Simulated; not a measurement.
A periodic model of amorphous Zr₂₀O₄₁Be:

```
BeZr20O41
1.0
    9.08806    -0.01544    -0.15664
   -0.01544     9.25321     0.41564
   -0.15664     0.41564     9.40256
Zr O Be
20 41 1
Cartesian
  2.66049   1.96182   0.81880
  4.25928   4.66796   1.48938
  7.60354   6.34118   2.51594
  1.12637   3.75828   3.32439
  7.44169   2.62625   5.29656
  4.29863   2.34801   4.10902
  5.76146   7.17939   8.21183
  7.62537   9.03652   0.75951
  4.94414   5.74038   4.43724
  1.20591   0.51417   4.12516
  4.14710   0.63138   7.62403
  6.66576   8.65467   5.07963
  8.42891   5.84302   6.36439
  0.39951   8.82403   7.89306
  1.16979   5.81968   0.63579
  8.06664   3.27222   8.68054
  3.45968   8.19209   2.78667
  1.91391   2.89694   6.98973
  2.68193   6.68641   6.55773
  5.00250   4.04963   7.31334
  0.92217   5.85811   5.25851
  6.48694   2.63490   7.29140
  1.60655   2.51476   4.92465
  2.89635   4.64432   6.90970
  7.48980   1.73317   0.72861
  2.03245   0.87382   7.55642
  7.76106   8.32657   2.76995
  8.89240   3.68371   6.56674
  3.08269   6.72582   4.49992
  5.27796   7.77612   3.68859
  0.36940   7.77705   0.45942
  3.21449   6.46638   1.64327
  3.38040   0.10124   0.75654
  7.20123   6.44091   4.73136
  6.11220   1.41541   4.17700
  4.28181   2.62741   1.94477
  5.86179   5.21197   2.63895
  5.37815   8.90090   6.55492
  1.44611   8.17429   3.34104
  3.48614   4.28279   3.74714
  1.20865   1.90594   2.42608
  3.29095   0.60502   3.74123
  1.03987   2.99442   8.87360
  8.40253   1.02526   8.03290
  3.64353   7.80766   8.06926
  7.66989   7.72569   6.99416
  0.94846   6.53009   7.92098
  6.94463   6.80535   0.66979
  3.74433   2.70750   8.53428
  6.93362   5.15553   7.66698
  0.59721   5.83464   2.75976
  1.50781   8.41757   6.09384
  8.42511   0.70650   5.02733
  3.92457   2.17272   6.15506
  5.71615   9.22069   9.13410
  2.23959   4.11379   1.32363
  8.32106   3.64374   3.79297
  4.78215   5.36143   9.02496
  4.86183   6.15906   6.44850
  5.70235   3.89148   5.17580
  8.75130   4.55913   0.46520
  1.43801   6.66590   3.97773
```

Methods: PBE, scalar-relativistic without spin-orbit coupling; r2SCAN, scalar-relativistic without spin-orbit coupling; HSE06, scalar-relativistic without spin-orbit coupling. Neutral PBE cell, which sets geometry, pressure and energy: sampling: a 2×2×2 Γ-centred mesh; Fermi-Dirac width 0.02 eV; no spin polarisation. Exact exchange is cut at the faces of this 9 Å cell, which leaves hybrid gaps a finite-size error.

It comes from a melt-quench run on a machine-learned potential (CHGNet), relaxed afterwards by DFT. O atoms were pushed apart during the dynamics, to hinder bonds among them. The hot cell started wider than the set density and was brought back towards it in steps. It is the lowest in DFT energy of 2 quenches. It is a model cell: composition and starting density were chosen by hand, and all elements were melted together. No dispersion term was used. The quench was far faster than any real one, so the model tends to hold more defects than a real film. One small periodic cell is one sample of the glass; other quenches scatter about these values. The volume was held where the preparation left it and the shape relaxed.

### Question
Give the pressure and the spacing of the highest filled and lowest empty levels.

### Answer

```json
{
  "Pressure on a 2×2×2 Γ-centred mesh": "-1.16 GPa",
  "Largest force and stress component on that mesh (the relaxation ran on the zone centre alone)": "0.15 eV/Å and 1.3 GPa",
  "Level gap on a 2×2×2 Γ-centred mesh (PBE)": "3.38 eV",
  "Level gap at the zone centre (PBE)": "3.52 eV",
  "Level gap at the zone centre (r2SCAN)": "3.97 eV",
  "Level gap at the zone centre (HSE06)": "5.04 eV",
  "Distance between the nearest levels spread over more than a fifth of the atoms or a third of the atoms of their main element (six at least) (PBE, zone centre)": "3.66 eV"
}
```

### Question
At PBE and the zone centre, how localised are the states just below and above the Fermi level (participation number: the atoms over which a state spreads)?

### Answer
The highest filled state is spread over 11.5 atoms' worth, largest on O48, with weights by element (charge in smoothed Voronoi cells) O 0.95, Zr 0.05, Be 0.00. The lowest empty state is spread over 25.6 atoms' worth, largest on Zr3, with weights by element (charge in smoothed Voronoi cells) Zr 0.64, O 0.35, Be 0.00.

At PBE the levels at the filled edge of the gap are localised (band-tail or defect states).

Bonds are counted up to Zr-Zr 3.41 Å, Zr-O 2.58 Å, Zr-Be 2.76 Å, O-O 1.58 Å, O-Be 1.94 Å, Be-Be 2.11 Å. Two cations that share two anions don't count as bonded, nor two that share one unless they lie closer than Zr-Zr 3.32 Å, Zr-Be 2.69 Å, Be-Be 2.05 Å.

Added carriers, by PBE, scalar-relativistic without spin-orbit coupling on the zone centre alone. Charged cells keep the cell fixed and stand in a uniform background, with no image correction, at a width of 0.01 eV; where the count is odd the moment is locked at 1 μB, unless the neutral cell bore moments. Each starts from the undistorted neutral geometry alone. PBE's self-interaction favours spread-out carriers, so it can miss traps that a hybrid finds.

### Question
What happens at PBE when the cell takes an extra electron and the atoms relax?

### Answer
Relaxation lowers the charged cell by 0.23 eV. The largest moves are Zr3 0.23 Å, O61 0.20 Å, O27 0.16 Å, O48 0.15 Å. The level that holds the added charge spreads over 6.6 atoms' worth, most on Zr15 (weight 0.33): a partly localised carrier. No bond crosses its cut-off with a change of over 0.15 Å (metal-metal contacts aside). Made neutral again at that geometry, the cell lies +0.54 eV from the neutral start.

### Question
What happens at PBE when the cell takes a hole and the atoms relax?

### Answer
Relaxation lowers the charged cell by 0.24 eV. The largest moves are O61 0.47 Å, Zr3 0.31 Å, O27 0.27 Å, Zr15 0.24 Å. The level that was emptied spreads over 3.5 atoms' worth, most on O61 (weight 0.37): a localised (trapped) carrier, which neighbours of that atom can share. Bonds broken: Zr12-O27, Zr16-O61. Bonds formed: Zr3-O61. Made neutral again at that geometry, the cell lies +0.99 eV from the neutral start.
